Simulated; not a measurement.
Candidates (primitive cells; geometry: cell and atoms relaxed with PBEsol):
A. KMgH₃ (Pm-3m), a = b = c = 3.976 Å, α = β = γ = 90.00°
B. Ca₃PN (Pm-3m), a = b = c = 4.6627 Å, α = β = γ = 90.00°
C. SrTiO₃ (Pm-3m), a = b = c = 3.8911 Å, α = β = γ = 90.00°

**Question.** Order them by Seebeck coefficient, p-type 1e19 cm⁻³ (highest first) at the level r2SCAN, rigid bands.

**Answer.** C (516 μV/K), A (369 μV/K), B (272 μV/K)

Seebeck coefficients are for the stated density at 300 K, with one relaxation time for all states and whether or not that doping can be reached. Spin-orbit coupling is left out.

Formula and space group known from diffraction (Crystallography Open Database), not checked to be the room-temperature form: Ca3PN (Pm-3m), KMgH3 (Pm-3m).
